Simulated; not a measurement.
**MgS: pressure series**

Base system: MgS in the rock salt structure (space group Fm-3m, No. 225; a = 5.2031 Å).

Cell and atoms are relaxed at each pressure.

Method: r2SCAN, scalar-relativistic without spin-orbit coupling.

```tsv
variant	volume per atom	smallest direct gap	width of the top valence band	band gap	electron mass
base	17.61 Å³	4.64 eV	2.34 eV	3.46 eV	0.53 mₑ along k, 0.31 mₑ across (at X)
pressure −2 GPa	18.08 Å³	4.42 eV	2.27 eV	3.41 eV	0.52 mₑ along k, 0.30 mₑ across (at X)
pressure −1 GPa	17.83 Å³	4.53 eV	2.31 eV	3.44 eV	0.52 mₑ along k, 0.30 mₑ across (at X)
pressure 0.3 GPa	17.54 Å³	4.67 eV	2.36 eV	3.47 eV	0.52 mₑ along k, 0.30 mₑ across (at X)
pressure 0.7 GPa	17.46 Å³	4.71 eV	2.37 eV	3.48 eV	0.53 mₑ along k, 0.30 mₑ across (at X)
pressure 1.5 GPa	17.29 Å³	4.80 eV	2.40 eV	3.50 eV	0.56 mₑ along k, 0.31 mₑ across (at X)
pressure 3 GPa	17.00 Å³	4.94 eV	2.45 eV	3.54 eV	0.53 mₑ along k, 0.30 mₑ across (at X)
pressure 5 GPa	16.65 Å³	5.13 eV	2.51 eV	3.58 eV	0.53 mₑ along k, 0.30 mₑ across (at X)
pressure 7.5 GPa	16.25 Å³	5.35 eV	2.59 eV	3.63 eV	0.54 mₑ along k, 0.30 mₑ across (at X)
pressure 10 GPa	15.90 Å³	5.56 eV	2.66 eV	3.67 eV	0.54 mₑ along k, 0.30 mₑ across (at X)
```

Load acts through the strain it causes; cell and atoms are relaxed under it. Effective masses come from finite differences of ±0.01 Å⁻¹ and carry numerical scatter as large as their changes here: the 0.56 mₑ at 1.5 GPa is noise, not an effect of pressure. Along k means along the line from Γ to the band edge. Stability against distortions was not tested. No other phases were tried under pressure.
